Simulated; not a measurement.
**A computed series for KI: response to strain**

The parent structure is KI in the rock salt structure (space group Fm-3m, No. 225).

```yaml
crystal:
  lattice:
    - [0.00000, 3.59121, 3.59121]
    - [3.59121, 0.00000, 3.59121]
    - [3.59121, 3.59121, 0.00000]
  atoms:
    - { symbol: K, position: [0.00000, 0.00000, 0.00000] }
    - { symbol: I, position: [0.50000, 0.50000, 0.50000] }
```

Cartesian axes are those of the cell as printed.

Strains are applied to the cell and any free atomic positions relax; under biaxial strain the out-of-plane vector relaxes too.

All numbers come from PBE, scalar-relativistic without spin-orbit coupling.

| biaxial strain, plane normal [111], relaxed out of plane (%) | out-of-plane strain (%) |
|---|---|
| 0 | 0.00 |
| 0.42 | -0.44 |
| 0.83 | -0.87 |
| 1.25 | -1.31 |
| 1.67 | -1.76 |
| 2.08 | ? |
| 2.5 | -2.65 |

Q: Fit ε⊥ = −νε + γε² (strains in %) to the rows shown and predict the withheld row.

A: Least squares on the printed values gives ν = 1.04 (the biaxial Poisson response) and γ = -0.008 (largest residual 0.00 %); this predicts -2.20 %, and the run gives -2.20 %, in agreement.

Stability against distortions was not tested.
